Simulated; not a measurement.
Consider a 20-atom cell of (Sr,Ca)SnO3 started in the perovskite structure, site fractions Sr 0.500, Ca 0.500, short-range order +0.33 among the nearest mixed sites of the first mixed sublattice (0 is random, a negative value favours unlike neighbours), space group P1 at the end. Its start:

```yaml
crystal:
  lattice:
    - [4.08236, 4.03279, 0.01020]
    - [-4.09204, 4.04237, 0.01588]
    - [-0.00561, 0.02609, 8.12396]
  atoms:
    - { symbol: Ca, position: [0.98091, 0.01456, 0.99131] }
    - { symbol: Sr, position: [0.00003, 0.99840, 0.50545] }
    - { symbol: Ca, position: [0.52235, 0.47638, 0.01080] }
    - { symbol: Sr, position: [0.50189, 0.49557, 0.49764] }
    - { symbol: Sn, position: [0.49380, 0.99923, 0.24816] }
    - { symbol: Sn, position: [0.50224, 0.98992, 0.75627] }
    - { symbol: Sn, position: [0.99922, 0.50425, 0.24796] }
    - { symbol: Sn, position: [0.00801, 0.49516, 0.75619] }
    - { symbol: O, position: [0.56164, 0.05970, 0.00205] }
    - { symbol: O, position: [0.45536, 0.94817, 0.50267] }
    - { symbol: O, position: [0.94149, 0.43315, 0.00259] }
    - { symbol: O, position: [0.04753, 0.54493, 0.50211] }
    - { symbol: O, position: [0.18430, 0.81408, 0.20253] }
    - { symbol: O, position: [0.31692, 0.68079, 0.80346] }
    - { symbol: O, position: [0.77942, 0.21853, 0.29902] }
    - { symbol: O, position: [0.71667, 0.28144, 0.71023] }
    - { symbol: O, position: [0.29884, 0.30605, 0.24494] }
    - { symbol: O, position: [0.20060, 0.18659, 0.75892] }
    - { symbol: O, position: [0.69246, 0.70011, 0.24183] }
    - { symbol: O, position: [0.81125, 0.79673, 0.76187] }
```

These are PBE (plane waves to 420 eV, PAW) values and carry that method's errors. No spin–orbit coupling. Its k-point mesh 4×4×3, Fermi–Dirac width 0.01 eV.

Predict the alloy's volume, bond lengths and gap.


- volume per atom = 13.37 Å³
- O–Sn bonds (within 1.22 times the sum of covalent radii) = 2.089 Å on average, from 2.066 to 2.102 (24)
- O–Sr bonds (within 1.22 times the sum of covalent radii) = 2.768 Å on average, from 2.452 to 3.157 (18)
- Ca–Sn contacts between cations, not bonds (within 1.22 times the sum of covalent radii) = 3.499 Å on average, from 3.361 to 3.598 (16)
- Sn–Sr contacts between cations, not bonds (within 1.22 times the sum of covalent radii) = 3.534 Å on average, from 3.489 to 3.599 (16)
- check of the structure type = not passed: over a tenth of the atoms count other neighbours than the ideal type within 1.2 times their shortest bond (scaled by covalent radii), so no mixing enthalpy is given
- PBE gap over the mesh and listed points off it = 1.87 eV
